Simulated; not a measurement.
Input and output of a self-consistent single point for the (100) slab of TiAl3 (cut from a parent of space group no. 139; 16 atoms in the cell) (unnamed code).

Computed with revPBE, PAW files made with PBE (plane waves; the unnamed code).

```
CELL_PARAMETERS angstrom
      3.72742     0.00000     0.00000
      0.00000     8.34902     0.00000
      0.00000     0.00000    19.73330
ATOMIC_POSITIONS crystal
  Ti 0.00000 0.00000 0.45158
  Ti 0.50000 0.50000 0.35473
  Ti 0.00000 0.00000 0.64527
  Ti 0.50000 0.50000 0.54842
  Al 0.50000 0.00000 0.35473
  Al 0.50000 0.25000 0.45158
  Al 0.00000 0.25000 0.35473
  Al 0.00000 0.50000 0.45158
  Al 0.00000 0.75000 0.35473
  Al 0.50000 0.75000 0.45158
  Al 0.50000 0.00000 0.54842
  Al 0.50000 0.25000 0.64527
  Al 0.00000 0.25000 0.54842
  Al 0.00000 0.50000 0.64527
  Al 0.00000 0.75000 0.54842
  Al 0.50000 0.75000 0.64527
```

Reference input (self-consistent single point, DFT, revPBE, plane waves, PAW files made with PBE): basis.ecutwfc = 420 eV; kpoints.mp_grid.grid = 6 3 1; hamiltonian.xc = revpbe; hamiltonian.pseudopotentials = {kind: paw} (the program's default PAW files); scf.occupations.method = cold; scf.occupations.width = 0.1 eV. This run's input differs from it in these lines:

Unnamed-code input:
```diff
@@ -23,3 +23,3 @@
 basis:
-  ecutwfc: 420.0
+  ecutwfc: 735.0
 kpoints:
```

Log, with long lists cut:

```
SCF iter   1: F=—  HF=-16493.370498 eV  |F-HF|=—  |Δ(HF+E_count)|=         —  Δρ=4.02e-2  dr2=7.43e1  ethr=3.10e-3  ⟨swp⟩=11.4  Hψ=2709  notcnv=0
all-band conjugate gradients solve this SCF's bands
preconditioner: auto → LDOS
SCF iter   2: F=—  HF=-16486.428202 eV  |F-HF|=—  |Δ(HF+E_count)|=    6.94e0  S|Δr|=    0.00e0  Δρ=2.02e-2  dr2=4.43e0  ethr=3.10e-3  ⟨swp⟩=4.0  Hψ=1182  notcnv=0  defer=58
   [... lines left out ...]
SCF iter   8: F=—  HF=-16485.736795 eV  |F-HF|=—  |Δ(HF+E_count)|=   8.73e-5  S|Δr|=    0.00e0  Δρ=2.12e-5  dr2=9.11e-6  ethr=1.03e-7  ⟨swp⟩=2.1  Hψ=666  notcnv=0  defer=54
SCF iter   9: F=—  HF=-16485.736798 eV  |F-HF|=—  |Δ(HF+E_count)|=   2.41e-6  S|Δr|=    0.00e0  Δρ=7.58e-6  dr2=5.82e-7  ethr=1.08e-8  ⟨swp⟩=2.0  Hψ=601  notcnv=0  defer=54
SCF iter  10: F=-16485.736798 eV  HF=-16485.736798 eV  |F-HF|=4.56e-8  |Δ(HF+E_count)|=   3.64e-7  S|Δr|=    0.00e0  Δρ=2.27e-6  dr2=7.99e-8  ethr=1.19e-10  ⟨swp⟩=22.5  Hψ=3244  notcnv=0
SCF 1 converged in 10 iterations: F = -16485.736798 eV  dr2 = 7.99e-8
Stability not checked (fill_not_monotonic)
Free energy (F): -16485.736798 eV
Internal energy: -16485.759529 eV  (E = F + TS)
E sigma→0 (E₀):  -16485.744375 eV
Entropy (-TS):   0.022731 eV (1.421 meV/atom)
Fermi energy:    1.489381 eV
--- Forces (eV/Å), atoms counted from 1 ---
  atom   1  Ti     0.00000000     0.00000000     0.20163208
  atom   2  Ti     0.00000000     0.00000000    -0.42807154
  atom   3  Ti     0.00000000     0.00000000     0.42807154
  atom   4  Ti     0.00000000     0.00000000    -0.20163208
   [... lines left out ...]
  atom  16  Al     0.00000000     0.13854407     0.48659158
--- Stress (GPa, compression-positive) ---
        1.779521       0.000000       0.000000
        0.000000       1.666367       0.000000
        0.000000       0.000000       2.581564
  P = ⅓ Tr σ = 2.0092 GPa (20.092 kbar)
  The stress holds the Pulay correction. Without it, at fixed plane waves, as pw.x and ABINIT print it: P = 2.0080 GPa
```

The run converged in 10 iterations. Against the reference run the free energy goes down by 1.0 meV/atom and the largest force stays at 0.506 eV/Å.

The starting cell comes from a database of computed structures (which also holds hypothetical and non-ambient phases and stackings), without a prior relaxation at this level. The slab is cut from that crystal, and its faces are unrelaxed. Its lattice was rescaled in the plane by a random factor within 2.5 % of one. Spin polarisation is off.

Cost on one core of a shared machine: roughly 80 s.
